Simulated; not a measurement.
Starting geometry of a relaxation of a model of amorphous In₂₄O₃₇Sr, as a machine-learned potential (CHGNet) left it. It is a model cell: composition and starting density were chosen by hand, and all elements were melted together.

```yaml
crystal:
  lattice:
    - [9.59825, 0.00000, 0.00000]
    - [0.00000, 9.59825, 0.00000]
    - [0.00000, 0.00000, 9.59825]
  atoms:
    - { symbol: In, position: [0.13755, 0.28212, 0.91673] }
    - { symbol: In, position: [0.97758, 0.97775, 0.96442] }
    - { symbol: In, position: [0.18888, 0.69765, 0.44030] }
    - { symbol: In, position: [0.60031, 0.16540, 0.30827] }
    - { symbol: In, position: [0.79254, 0.67239, 0.96061] }
    - { symbol: In, position: [0.08756, 0.33442, 0.55072] }
    - { symbol: In, position: [0.69512, 0.69243, 0.58236] }
    - { symbol: In, position: [0.44124, 0.00297, 0.54584] }
    - { symbol: In, position: [0.78407, 0.40376, 0.69264] }
    - { symbol: In, position: [0.46095, 0.22533, 0.94540] }
    - { symbol: In, position: [0.16395, 0.66676, 0.08726] }
    - { symbol: In, position: [0.27923, 0.38576, 0.23137] }
    - { symbol: In, position: [0.31170, 0.88137, 0.85882] }
    - { symbol: In, position: [0.76533, 0.06657, 0.62690] }
    - { symbol: In, position: [0.07033, 0.62200, 0.74642] }
    - { symbol: In, position: [0.87555, 0.83662, 0.29202] }
    - { symbol: In, position: [0.94627, 0.15677, 0.29443] }
    - { symbol: In, position: [0.12158, 0.98649, 0.60370] }
    - { symbol: In, position: [0.64236, 0.95282, 0.93686] }
    - { symbol: In, position: [0.41456, 0.34804, 0.57118] }
    - { symbol: In, position: [0.87737, 0.49472, 0.30109] }
    - { symbol: In, position: [0.76422, 0.30682, 0.02284] }
    - { symbol: In, position: [0.45418, 0.54478, 0.84868] }
    - { symbol: In, position: [0.26223, 0.00953, 0.22016] }
    - { symbol: O, position: [0.30532, 0.84859, 0.07705] }
    - { symbol: O, position: [0.61857, 0.13079, 0.07663] }
    - { symbol: O, position: [0.19028, 0.45368, 0.04646] }
    - { symbol: O, position: [0.57026, 0.50795, 0.64793] }
    - { symbol: O, position: [0.26564, 0.17592, 0.55510] }
    - { symbol: O, position: [0.02734, 0.97828, 0.18331] }
    - { symbol: O, position: [0.82183, 0.95050, 0.81350] }
    - { symbol: O, position: [0.22778, 0.51220, 0.56492] }
    - { symbol: O, position: [0.18867, 0.91777, 0.39967] }
    - { symbol: O, position: [0.96685, 0.13814, 0.55070] }
    - { symbol: O, position: [0.46807, 0.98356, 0.31816] }
    - { symbol: O, position: [0.72907, 0.67217, 0.36552] }
    - { symbol: O, position: [0.78519, 0.01945, 0.37449] }
    - { symbol: O, position: [0.77548, 0.29547, 0.25793] }
    - { symbol: O, position: [0.45191, 0.33693, 0.34916] }
    - { symbol: O, position: [0.03225, 0.77007, 0.58865] }
    - { symbol: O, position: [0.72794, 0.23351, 0.80193] }
    - { symbol: O, position: [0.28735, 0.18990, 0.09228] }
    - { symbol: O, position: [0.02163, 0.67112, 0.27435] }
    - { symbol: O, position: [0.58445, 0.17830, 0.54184] }
    - { symbol: O, position: [0.01054, 0.74688, 0.94268] }
    - { symbol: O, position: [0.30714, 0.61536, 0.26736] }
    - { symbol: O, position: [0.02250, 0.39919, 0.76353] }
    - { symbol: O, position: [0.57099, 0.72711, 0.92755] }
    - { symbol: O, position: [0.46898, 0.03429, 0.83252] }
    - { symbol: O, position: [0.84736, 0.50420, 0.08098] }
    - { symbol: O, position: [0.62719, 0.89091, 0.60703] }
    - { symbol: O, position: [0.82173, 0.61738, 0.74773] }
    - { symbol: O, position: [0.07715, 0.33294, 0.32140] }
    - { symbol: O, position: [0.26627, 0.65933, 0.85793] }
    - { symbol: O, position: [0.75787, 0.84383, 0.10063] }
    - { symbol: O, position: [0.95932, 0.19764, 0.02309] }
    - { symbol: O, position: [0.34637, 0.34478, 0.79704] }
    - { symbol: O, position: [0.14441, 0.04443, 0.83123] }
    - { symbol: O, position: [0.30962, 0.85884, 0.64040] }
    - { symbol: O, position: [0.89106, 0.44732, 0.51270] }
    - { symbol: O, position: [0.56107, 0.41767, 0.99531] }
    - { symbol: Sr, position: [0.52176, 0.74110, 0.20703] }
```

All values below come from PBE, scalar-relativistic without spin-orbit coupling (plane waves to 420 eV, PAW). Sampling: the zone centre alone; Fermi-Dirac width 0.02 eV; no spin polarisation. The cell may change its volume and shape.

Bonds are counted up to In-In 3.12 Å, In-O 2.76 Å, In-Sr 3.65 Å, O-O 1.58 Å, O-Sr 3.13 Å, Sr-Sr 4.18 Å. Two cations that share two anions don't count as bonded, nor two that share one unless they lie closer than In-In 3.04 Å, In-Sr 3.55 Å, Sr-Sr 4.07 Å.

Question: What does the relaxation do?

Answer: The energy falls by 12 meV/atom in 20 steps, and the largest force component goes from 0.27 to 0.016 eV/Å. The run converged. The volume changes by +0.7 %, to 890.0 Å³ (the energy change holds a step of up to some meV/atom where a fresh plane-wave basis is taken at the new cell). Stress components of up to 0.0 GPa stay. Mean coordination at one set of cut-offs (metal atoms count anions alone where O, N, F or Cl are present): In 5.46 to 5.42, O 3.70 to 3.68, Sr 6.00 to 6.00.

Question: How do the atoms move (Å, apart from the cell's own change and a common shift)?

Answer: 
```json
[
 {"atom": "Sr62", "dx": "0.31", "dy": "-1.03", "dz": "-0.15"},
 {"atom": "O34", "dx": "-0.11", "dy": "-0.10", "dz": "0.53"},
 {"atom": "In19", "dx": "-0.18", "dy": "-0.10", "dz": "0.49"},
 {"atom": "In17", "dx": "0.04", "dy": "0.10", "dz": "-0.49"},
 {"atom": "In14", "dx": "-0.14", "dy": "0.03", "dz": "0.42"},
 {"atom": "O50", "dx": "-0.34", "dy": "0.20", "dz": "0.03"},
 {"atom": "O31", "dx": "-0.19", "dy": "-0.07", "dz": "0.34"},
 {"atom": "O61", "dx": "-0.28", "dy": "0.08", "dz": "0.22"},
 {"atom": "O37", "dx": "0.17", "dy": "0.24", "dz": "-0.20"},
 {"atom": "O55", "dx": "-0.17", "dy": "-0.19", "dz": "0.18"},
 {"atom": "O41", "dx": "-0.18", "dy": "0.20", "dz": "0.13"},
 {"atom": "In5", "dx": "0.11", "dy": "0.16", "dz": "-0.15"},
 {"atom": "O49", "dx": "0.16", "dy": "-0.06", "dz": "0.17"},
 {"atom": "O51", "dx": "0.11", "dy": "0.09", "dz": "-0.15"},
 {"atom": "O30", "dx": "0.07", "dy": "-0.08", "dz": "-0.17"},
 {"atom": "In15", "dx": "0.16", "dy": "-0.07", "dz": "-0.09"},
 {"atom": "O35", "dx": "0.01", "dy": "0.19", "dz": "-0.01"},
 {"atom": "In6", "dx": "-0.09", "dy": "-0.16", "dz": "-0.04"},
 {"atom": "O27", "dx": "-0.18", "dy": "-0.03", "dz": "0.05"},
 {"atom": "O38", "dx": "0.00", "dy": "0.17", "dz": "-0.07"},
 {"atom": "In22", "dx": "-0.10", "dy": "0.14", "dz": "0.04"},
 {"atom": "O26", "dx": "0.00", "dy": "0.13", "dz": "0.09"},
 {"atom": "In3", "dx": "-0.08", "dy": "-0.05", "dz": "-0.13"},
 {"atom": "O32", "dx": "-0.09", "dy": "-0.06", "dz": "-0.11"},
 {"atom": "O39", "dx": "0.04", "dy": "0.15", "dz": "-0.02"},
 {"atom": "In4", "dx": "0.09", "dy": "0.10", "dz": "0.07"},
 {"atom": "O60", "dx": "-0.03", "dy": "-0.14", "dz": "-0.05"},
 {"atom": "O59", "dx": "0.10", "dy": "0.11", "dz": "-0.02"},
 {"atom": "In8", "dx": "0.06", "dy": "0.01", "dz": "-0.13"},
 {"atom": "O40", "dx": "0.12", "dy": "-0.01", "dz": "0.06"},
 {"atom": "O46", "dx": "-0.03", "dy": "-0.06", "dz": "-0.11"},
 {"atom": "In24", "dx": "0.09", "dy": "-0.09", "dz": "-0.03"},
 {"atom": "O25", "dx": "0.08", "dy": "-0.04", "dz": "-0.09"},
 {"atom": "O53", "dx": "0.04", "dy": "-0.11", "dz": "0.01"},
 {"atom": "O36", "dx": "0.05", "dy": "0.00", "dz": "0.11"},
 {"atom": "In16", "dx": "-0.08", "dy": "0.08", "dz": "-0.04"},
 {"atom": "O56", "dx": "-0.07", "dy": "0.07", "dz": "-0.05"},
 {"atom": "O52", "dx": "0.07", "dy": "0.01", "dz": "-0.08"},
 {"atom": "O54", "dx": "0.06", "dy": "0.01", "dz": "-0.08"},
 {"atom": "In2", "dx": "0.05", "dy": "0.03", "dz": "-0.09"},
 {"atom": "O45", "dx": "0.08", "dy": "0.00", "dz": "-0.06"},
 {"atom": "In13", "dx": "0.08", "dy": "0.03", "dz": "-0.05"},
 {"atom": "O44", "dx": "-0.02", "dy": "0.06", "dz": "0.07"},
 {"atom": "O48", "dx": "0.05", "dy": "-0.07", "dz": "-0.03"},
 {"atom": "In11", "dx": "0.05", "dy": "0.02", "dz": "-0.07"},
 {"atom": "O58", "dx": "0.08", "dy": "0.03", "dz": "0.02"},
 {"atom": "O29", "dx": "-0.06", "dy": "0.02", "dz": "-0.06"},
 {"atom": "In12", "dx": "-0.01", "dy": "-0.06", "dz": "-0.06"},
 {"atom": "In1", "dx": "0.01", "dy": "0.03", "dz": "-0.07"},
 {"atom": "In20", "dx": "-0.05", "dy": "0.04", "dz": "-0.03"},
 {"atom": "In21", "dx": "0.02", "dy": "0.06", "dz": "0.01"},
 {"atom": "In7", "dx": "0.00", "dy": "0.02", "dz": "0.06"},
 {"atom": "O33", "dx": "-0.01", "dy": "-0.04", "dz": "-0.05"},
 {"atom": "O57", "dx": "0.05", "dy": "-0.02", "dz": "0.00"},
 {"atom": "O43", "dx": "-0.04", "dy": "0.02", "dz": "-0.03"},
 {"atom": "In23", "dx": "0.05", "dy": "-0.01", "dz": "0.00"},
 {"atom": "O28", "dx": "-0.01", "dy": "0.04", "dz": "0.01"},
 {"atom": "In18", "dx": "0.03", "dy": "-0.01", "dz": "-0.02"},
 {"atom": "In9", "dx": "0.01", "dy": "0.02", "dz": "-0.02"},
 {"atom": "O42", "dx": "0.00", "dy": "-0.03", "dz": "0.02"},
 {"atom": "In10", "dx": "0.00", "dy": "0.01", "dz": "0.02"},
 {"atom": "O47", "dx": "0.01", "dy": "-0.01", "dz": "-0.01"}
]
```
